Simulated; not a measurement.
System: interstitial H in KBr (Fm-3m) (charge state +1). The step: a concerted move, in which H travels most; the atom moves 2.34 Å along (-0.25, -0.25, 0.00) of the unit cell; the moving atom starts with neighbours 2 Br at 1.73 Å and ends with 2 Br at 1.73 Å. A PBE band (plane-wave PAW, the Γ point alone, 64 host sites, 55 SCF runs with any check of the saddle's order, static, no finite-size correction) gives a forward barrier of 0.34 eV. The check of the saddle point's order was inconclusive, and it lies on a symmetry element of the cell, where a band can be held. The charge state is imposed; whether it is stable for some Fermi level was not computed. Sites that were not tried may lie lower.

Single points at the band's start and saddle point can refine it. Rough cost of one point, in units of the band's mean SCF on the same machine:

```
Level                                             Cost of one point
------------------------------------------------  -----------------
PBE, a 2×2×2 k-point mesh shifted by half a step           about 10
r2SCAN at 500 eV, the Γ point alone                         about 3
```

Problem. Which of these move the barrier by more than 0.1 eV, and how far does each move it?

Solution. Not one does. PBE, a 2×2×2 k-point mesh shifted by half a step: 0.00 eV; r2SCAN at 500 eV, the Γ point alone: -0.04 eV. Each functional is compared with PBE at the same k-points.

The program is an electronic-structure code.
